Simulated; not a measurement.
**Alloy series in BAs**

Consider BAs in the zinc blende structure (space group F-43m, No. 216; a = 4.809 Å).

The other end (x = 1) is BP in the zinc blende structure (space group F-43m, No. 216): 11.76 Å³/atom, gap 1.25 eV.

P replaces a fraction x of As; each row is one arrangement (x, atoms in the cell, starting space group or random), fully relaxed.

Computed with Kohn–Sham DFT with the PBE functional, run with PAW and 420 eV plane waves, without spin-orbit coupling.

Notes on the quantities. gap character: in this cell's own zone, which can be folded.

```csv
change,band gap,gap character,mixing energy,density
base,1.21 eV,–,–,5.12 g/cm³
"x(P) = 0.25, 8 atoms, Pmm2",1.14 eV,"indirect, Γ → Γ–Z (40 % along)",+9 meV/atom,4.65 g/cm³
"x(P) = 0.25, 8 atoms, P-4m2",0.96 eV,"indirect, Γ → Z",+13 meV/atom,4.65 g/cm³
"x(P) = 0.25, 8 atoms, Cm",1.15 eV,"indirect, Γ → k = (0.400, 0.400, -0.167) in the run's primitive reciprocal basis",+10 meV/atom,4.65 g/cm³
"x(P) = 0.333, 6 atoms, Imm2",1.14 eV,"indirect, Γ → G₀–X (50 % along)",+7 meV/atom,4.49 g/cm³
"x(P) = 0.5, 8 atoms, Pmn2_1",1.11 eV,"indirect, Γ → Γ–Z (40 % along)",+10 meV/atom,4.14 g/cm³
"x(P) = 0.5, 8 atoms, Cm",1.15 eV,"indirect, Γ → k = (0.400, 0.400, -0.167) in the run's primitive reciprocal basis",+10 meV/atom,4.14 g/cm³
"x(P) = 0.667, 6 atoms, I-4m2",1.09 eV,"indirect, Γ → k = (0.143, 0.143, -0.143) in the run's primitive reciprocal basis",+15 meV/atom,3.77 g/cm³
```

These are small ordered cells, not random alloys; other orderings at the same x differ. Stability against distortions was not tested. k-point labels follow each cell's own Brillouin zone.
